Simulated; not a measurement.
Data:

```
CELL_PARAMETERS angstrom
      3.07351     0.00000     0.00000
      0.00000     5.04525     0.00000
      1.53675     0.00000     2.66174
ATOMIC_POSITIONS crystal
  Si 0.33333 0.50040 0.33333
  Si 0.66667 0.00040 0.66667
  C  0.33333 0.12460 0.33333
  C  0.66667 0.62460 0.66667
```

Space group of this cell: P6_3mc, wurtzite. The cell is taken as given.

The current runs along the normal of the first two printed vectors, the (100) plane. All runs by the program, plane waves and PAW, without spin-orbit coupling; the base is r2SCAN.

```tsv
run	mean pressure (GPa)	gap (eV)	mid-gap κ (1/Å)
base	0.4	2.65	0.258
all lengths scaled by 0.98	16.0	2.56	0.267
all lengths scaled by 1.02	-11.7	2.73	0.249
lda in place of r2scan	-3.8	[?]	[?]
lengths across the current scaled by 0.98, ions clamped	10.5	2.56	[?]
lengths across the current scaled by 1.02, ions clamped	-7.9	2.61	0.259
lengths along the current scaled by 0.97, ions clamped	8.1	[?]	[?]
lengths along the current scaled by 1.03, ions clamped	-5.9	2.65	0.236
pbesol in place of r2scan	0.5	2.12	0.239
```

Task: Fill in the missing entries.

Result: 
- lda in place of r2scan, gap (eV): 2.16
- lda in place of r2scan, mid-gap κ (1/Å): 0.240
- lengths across the current scaled by 0.98, ions clamped, mid-gap κ (1/Å): 0.253
- lengths along the current scaled by 0.97, ions clamped, gap (eV): 2.44
- lengths along the current scaled by 0.97, ions clamped, mid-gap κ (1/Å): 0.272
